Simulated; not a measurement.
Time series of an NVE run of PbTiO3 (tetragonal perovskite), cell Ti18Pb18O54, begun in the crystal structure [in the run: it stayed crystalline; density 7.05 g/cm³, volume +13 % from the start crystal's; cell edges -1, -1, +15 % from the start crystal's; besides heat or pressure, so large a change may be the level's miss, or another phase or state]. These are PBE (plane waves, PAW) values and carry that method's errors. Free energies are counted from the first row's. On the run's last frame a denser k-mesh moved the forces by 0.020 eV/Å rms, the static pressure by -0.11 GPa and the free energy by -4 meV/atom, which is about how far such values are converged.

```csv
t (fs),F − F0 (eV),E_kin (eV),P (GPa),gap at the supercell's Γ (eV)
0.0,0.000,6.643,0.62,2.22
54.0,1.180,5.465,0.36,2.02
108.0,0.254,6.391,0.10,2.26
162.0,0.562,6.082,0.35,1.97
216.0,0.188,6.456,1.00,2.12
270.0,-0.073,6.715,0.59,2.11
324.0,0.791,5.854,-0.01,2.26
378.0,0.335,6.309,-0.15,2.25
432.0,0.061,6.583,1.18,2.30
486.0,0.170,6.473,0.36,2.08
540.0,0.208,6.436,-0.78,2.31
594.0,0.701,5.946,0.17,2.18
648.0,0.340,6.306,1.12,2.10
702.0,0.595,6.050,0.66,2.24
756.0,0.246,6.400,0.17,2.26
810.0,-0.351,6.993,-0.32,2.28
864.0,0.678,5.968,1.28,2.30
918.0,1.129,5.516,0.24,2.28
972.0,0.387,6.258,0.10,2.21
1026.0,-0.378,7.022,0.46,2.39
1080.0,-0.345,6.989,0.62,2.31
1134.0,0.603,6.041,0.00,2.32
1188.0,0.602,6.045,-0.09,2.24
1242.0,1.282,5.364,0.27,2.40
1296.0,0.003,6.639,0.46,2.33
1350.0,0.454,6.193,1.46,2.42
1404.0,-0.225,6.870,0.33,2.22
1458.0,0.607,6.039,0.06,2.07
1512.0,1.056,5.591,-0.23,2.29
1566.0,0.709,5.936,0.60,2.12
1620.0,0.411,6.234,1.44,2.06
1674.0,0.200,6.443,0.17,2.29
1728.0,0.637,6.010,-0.17,2.09
1782.0,0.365,6.280,0.14,2.12
1836.0,0.410,6.234,0.39,2.09
1890.0,0.560,6.086,0.94,2.08
1944.0,0.671,5.974,0.30,2.09
1998.0,-0.099,6.743,0.13,2.14
2052.0,0.111,6.533,-0.02,2.33
2106.0,0.574,6.071,0.81,2.38
2160.0,0.269,6.376,0.55,2.20
2214.0,0.200,6.443,0.02,2.20
2268.0,0.630,6.015,0.95,2.21
2322.0,0.211,6.433,0.40,2.25
2376.0,0.735,5.909,-0.13,2.15
2430.0,0.594,6.049,0.13,2.17
2484.0,0.740,5.904,0.67,2.36
2538.0,0.691,5.956,0.33,2.29
2592.0,-0.116,6.760,0.26,2.15
2646.0,0.136,6.506,0.20,2.31
2700.0,0.447,6.195,0.60,2.25
```

**Question.** Estimate the mean temperature and pressure of the run and judge its energy conservation.

**Answer.** With 3N − 3 = 267 degrees of freedom, T = 2⟨E_kin⟩/((3N − 3)k_B) = 553 ± 1 K over all steps; mean pressure 0.33 ± 0.02 GPa; F + E_kin drifts by 0.00 meV/atom per ps, negligible against the kinetic energy of 71 meV/atom. The gap at the supercell's Γ point averages 2.23 eV.
